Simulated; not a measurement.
```yaml
crystal:
  lattice:
    - [5.60949, 0.00000, 0.00000]
    - [0.00000, 5.60949, 0.00000]
    - [0.00000, 0.00000, 34.84745]
  atoms:
    - { symbol: Cs, position: [0.00000, 0.00000, 0.99967] }
    - { symbol: Br, position: [0.50000, 0.50000, 0.99911] }
    - { symbol: Ge, position: [0.50000, 0.50000, 0.07990] }
    - { symbol: Br, position: [0.50000, 0.00000, 0.07990] }
    - { symbol: Br, position: [0.00000, 0.50000, 0.07990] }
    - { symbol: Cs, position: [0.00000, 0.00000, 0.16012] }
    - { symbol: Br, position: [0.50000, 0.50000, 0.16068] }
    - { symbol: Ca, position: [0.50000, 0.50000, 0.24513] }
    - { symbol: Br, position: [0.50000, 0.00000, 0.24481] }
    - { symbol: Br, position: [0.00000, 0.50000, 0.24481] }
    - { symbol: Cs, position: [0.00000, 0.00000, 0.32823] }
    - { symbol: Br, position: [0.50000, 0.50000, 0.32868] }
    - { symbol: Ca, position: [0.50000, 0.50000, 0.41247] }
    - { symbol: Br, position: [0.50000, 0.00000, 0.41243] }
    - { symbol: Br, position: [0.00000, 0.50000, 0.41243] }
    - { symbol: Cs, position: [0.00000, 0.00000, 0.49606] }
    - { symbol: Br, position: [0.50000, 0.50000, 0.49616] }
    - { symbol: Ca, position: [0.50000, 0.50000, 0.57990] }
    - { symbol: Br, position: [0.50000, 0.00000, 0.57990] }
    - { symbol: Br, position: [0.00000, 0.50000, 0.57990] }
    - { symbol: Cs, position: [0.00000, 0.00000, 0.66373] }
    - { symbol: Br, position: [0.50000, 0.50000, 0.66363] }
    - { symbol: Ca, position: [0.50000, 0.50000, 0.74733] }
    - { symbol: Br, position: [0.50000, 0.00000, 0.74737] }
    - { symbol: Br, position: [0.00000, 0.50000, 0.74737] }
    - { symbol: Cs, position: [0.00000, 0.00000, 0.83157] }
    - { symbol: Br, position: [0.50000, 0.50000, 0.83111] }
    - { symbol: Ca, position: [0.50000, 0.50000, 0.91466] }
    - { symbol: Br, position: [0.50000, 0.00000, 0.91499] }
    - { symbol: Br, position: [0.00000, 0.50000, 0.91499] }
```

These are PBE (plane waves to 420 eV, PAW) values and carry that method's errors. No spin–orbit coupling; PBE gaps are too small against experiment. Its k-point mesh 4×4×1, Fermi–Dirac width 0.01 eV.

Question: This cell holds two materials in layers. Name them, and give its gap.

Answer: A (001) superlattice of 1 unit cells of CsGeBr3 and 5 of CsCaBr3 (both in the cubic perovskite type), in-plane lattice that of CsGeBr3; the cell holds Cs6Br18Ge1Ca5 (CsGeBr3 and CsCaBr3 held in this type, which need not be the stable form; untilted and non-polar, as the cell's symmetry holds it, where a distortion can lie lower).
```
Property                                                                                    Value
--------------------------------------------------------------------------  ---------------------
strain of bulk CsCaBr3 held on this lattice, in plane and along the normal  -2.78 %, then +1.13 %
PBE gap of the superlattice over the mesh and listed points off it                        1.48 eV
```
